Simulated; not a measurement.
The slab is Si(100) 2x1 dimer surface, one row of 4 dimers, 5 layers, bottom layer H-capped and fixed, every top atom capped by H; cell 7.7 x 15.3 Å; one H replaced by NH2; about 5 Å thick over the host's atoms, 24 atoms held; the lower dihydride is canted and the layers over it are shifted sideways by a few tenths of an Å, alike in all states. The numbers are results of PBE-D3(BJ) (plane waves to 420 eV, PAW), not measurements. k mesh 2 x 1 x 1. The slab states were run without spin polarisation. Slab thickness, cell and mesh are as stated and are not converged limits. Energies are static: no zero-point or thermal part. Each state was relaxed from one prepared geometry.

One SiCl4 a cell is brought to Si(100)-2x1:H with one NH2. Relaxed result near the molecule:

```csv
atom,x (Å),y (Å),z (Å)
H(31),4.618,4.437,8.986
H(64),4.975,7.469,9.698
Si(a0),4.997,5.814,12.415
Cl(a1),3.212,5.751,11.431
Cl(a2),6.516,5.483,11.097
Cl(a3),5.032,4.395,13.871
Cl(a4),5.229,7.662,13.244
```

Problem. What is the adsorption energy against the free SiCl4 and the slab before, and how much of it is dispersion?

Solution. -0.29 eV (negative: bound); the D3 term gives -0.31 eV of it. Its closest contacts to the rest of the cell: Cl(a2)...H(64) 2.88 Å, Cl(a1)...H(64) 3.01 Å, Cl(a2)...H(31) 3.02 Å.
